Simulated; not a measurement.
Base system: P (space group Cmce, No. 64; a = 3.323 Å, b = 10.186 Å, c = 4.158 Å; layered, stacked along the Cartesian y axis; relaxed with 0.1 eV smearing).

All numbers come from PBE-D3(BJ), spin-orbit coupling left out, earlier PAW set.

For the base:

* **Pressure**: 0.0 GPa
* **Band gap**: zero

One thing is altered: an isotropic linear strain of −2.52 %; the atoms relax in the strained cell.

Question: Estimate the effect on the energy relative to the base.

Answer: The energy rises by 15 meV/atom.

Question: What does the calculation give for the largest internal atomic displacement after the change?

Answer: The largest internal atomic displacement amounts to 0.043 Å.

Question: What does the calculation give for the pressure after the change?

Answer: The pressure (mean of the normal stresses, compression positive) goes from zero to 3.8 GPa.

Question: What happens to the band gap?

Answer: The band gap stays zero.

Stability against distortions was not tested. A zero or small gap of P can be the functional's error rather than a property of the material.
